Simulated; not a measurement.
The reference is Bi in the A7 type structure (space group R-3m, No. 166; a = 4.522 Å, c = 12.028 Å (hexagonal axes); layered).

Level of theory: r2SCAN+rVV10, spin-orbit coupling left out, earlier PAW set.

Base values:

```
Quantity                                    Value
-----------------------------  ------------------
Shortest interatomic distance            306.9 pm
Largest site moment                       0.00 μB
Magnetic state                 not spin-polarised
```

Perturbation: every Bi is replaced by Fe; the structure is relaxed again.

Tabulated Pauling electronegativity and covalent radius: Bi 2.02, 1.48 Å; Fe 1.83, 1.32 Å.

Q: What does the calculation give for the shortest interatomic distance, largest site moment and magnetic state after the change?

A: The shortest interatomic distance shrinks by 49.8 pm to 257.1 pm; the largest site moment goes from zero to 2.92 μB; the magnetic state changes from not spin-polarised to ferromagnetic.

Other magnetic orders, which the real material may have, were not ruled out. No phonon test of stability was made. Fe (to Fm-3m) changed shape or symmetry markedly on relaxing and may have left the parent's structure type. This is not the structure that Fe has at room temperature and ambient pressure.
